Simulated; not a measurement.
## Response to strain in PbTe

The reference is PbTe in the rock salt structure (space group Fm-3m, No. 225; a = 6.4424 Å). Axes: x, y, z lie along the cube axes.

Strains are applied to the cell and any free atomic positions relax; under biaxial strain the out-of-plane vector relaxes too.

Levels (PAW, earlier PAW set): PBEsol (420 eV, no spin-orbit coupling); r2SCAN (500 eV, scalar-relativistic without spin-orbit coupling); HSE06 (420 eV, no spin-orbit coupling); HSE06+SOC (420 eV, spin-orbit coupling included).

Band gaps by level, all at the geometries relaxed with PBEsol:

| case | PBEsol | r2SCAN | HSE06 | HSE06+SOC |
|---|---|---|---|---|
| base | 0.65 eV | 1.00 eV | 1.10 eV | 0.14 eV |
| biaxial strain +0.80 %, plane normal [001], relaxed out of plane | 0.68 eV | 1.03 eV | [?] | [?] |
| strain tensor (xx, yy, zz, yz, xz, xy) = (+0.16, −0.77, −1.16, +0.53, −0.24, −0.66) % | 0.48 eV | [?] | [?] | zero |

Task: Some entries are withheld; estimate them.

Result: 
- biaxial strain +0.80 %, plane normal [001], relaxed out of plane, HSE06: 1.13 eV
- biaxial strain +0.80 %, plane normal [001], relaxed out of plane, HSE06+SOC: 0.18 eV
- strain tensor (xx, yy, zz, yz, xz, xy) = (+0.16, −0.77, −1.16, +0.53, −0.24, −0.66) %, r2SCAN: 0.82 eV
- strain tensor (xx, yy, zz, yz, xz, xy) = (+0.16, −0.77, −1.16, +0.53, −0.24, −0.66) %, HSE06: 0.91 eV

Single points use the geometry relaxed with PBEsol. HSE06 gaps are upper bounds (no full band path). The spin-orbit shifts are approximate. Spin-orbit coupling, missing from the scalar runs, can matter with Pb and Te. Stability against distortions was not tested.
